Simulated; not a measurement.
## A computed series for ZnGeP2: response to strain

Take ZnGeP2 in the chalcopyrite structure (space group I-42d, No. 122; a = 5.424 Å, c = 10.710 Å) as the base.

Strains are applied to the cell and any free atomic positions relax.

Level of theory: PBEsol, PAW, cutoff 420 eV, no spin-orbit coupling.

Notes on the quantities. pressure: mean of the normal stresses, compression positive.

| isotropic strain (%) | pressure (GPa) |
|---|---|
| -3 | 9.4 |
| -2.25 | 6.6 |
| -1.5 | ? |
| -0.75 | 2.0 |
| 0 | 0.0 |

Q: Fit P = P₀ − Bδ + Cδ² with δ = (1 + ε)³ − 1 to the rows shown and predict the withheld row.

A: Least squares on the printed values gives P₀ = 0.0 GPa, B = 79.5 GPa (at held cell shape), C = 316 GPa (largest residual 0.0 GPa); this predicts 4.2 GPa, and the run gives 4.2 GPa, in agreement.

Whether these cells are dynamically stable was not tested.
